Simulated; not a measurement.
Structures of equal composition on the (110) surface of germanium: C on one of 2 surface atoms, H on every dangling bond; C on one of 2 atoms under the surface, H on every dangling bond. The slabs share one bottom face, and each structure is named by its start. These are constructed structures in small cells; real faces may alloy, dewet or reconstruct in larger ones, and not all known structures of the face are among them. Slabs of about 16 Å with all that they carry, Fermi-Dirac smearing of 0.025 eV. Bottom of the slabs: built like the top, H on every dangling bond, free. Relaxed from the named starts with such symmetry as they have, on meshes of like density; energies extrapolated to zero smearing; no spin-orbit coupling, no U. Spin-polarised runs, if any, are marked in brackets, and their order is one that fits the cell; the others ran without spin. Where a second, spin-polarised start was run, the lower counts.

Method: PBE (plane waves to 420 eV, PAW).

Task: Rank these by energy per 1x1 cell (lowest first), as PBE gives it.

Result: C on one of 2 surface atoms, H on every dangling bond (0.000 eV, no gap over 0.04 eV on the mesh), C on one of 2 atoms under the surface, H on every dangling bond (1.047 eV (like top atoms buckled by 0.4 Å))
